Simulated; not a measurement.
Start from SrO in the rock salt structure (space group Fm-3m, No. 225; a = 5.195 Å). Axes: x, y, z lie along the cube axes.

Level of theory: PBE (plane waves to 420 eV, PAW, no spin-orbit coupling).

Base values:

* **Electron mass**: 1.2 mₑ along k, 0.41 mₑ across (at X)
* **Shortest interatomic distance**: 4.908 bohr
* **Band gap**: 3.33 eV
* **Valence-band top at Γ**: 0.00, 0.00, 0.00 eV

One thing is altered: biaxial strain −1.25 %, plane normal [111], relaxed out of plane (Cartesian); in-plane vectors clamped, the third vector and the atoms free.

Problem. What happens to the electron mass, shortest interatomic distance, band gap and valence-band top at Γ?

Solution. The electron mass becomes 1.2 mₑ along k, 0.40 mₑ across (at X) (base: 1.2 mₑ along k, 0.41 mₑ across (at X)); the shortest interatomic distance shrinks by 0.028 bohr (4.908 bohr → 4.880 bohr); the band gap decreases by 0.03 eV (3.33 eV → 3.30 eV); the valence-band top at Γ (three highest levels, from the VBM) goes from 0.00, 0.00, 0.00 eV to 0.00, 0.00, -0.05 eV.

Masses are band curvatures over ±0.01 Å⁻¹ around the edge. Along k means along the line from Γ to the band edge. Whether these cells are dynamically stable was not tested.

The program is a quantum-chemistry and plane-wave code.
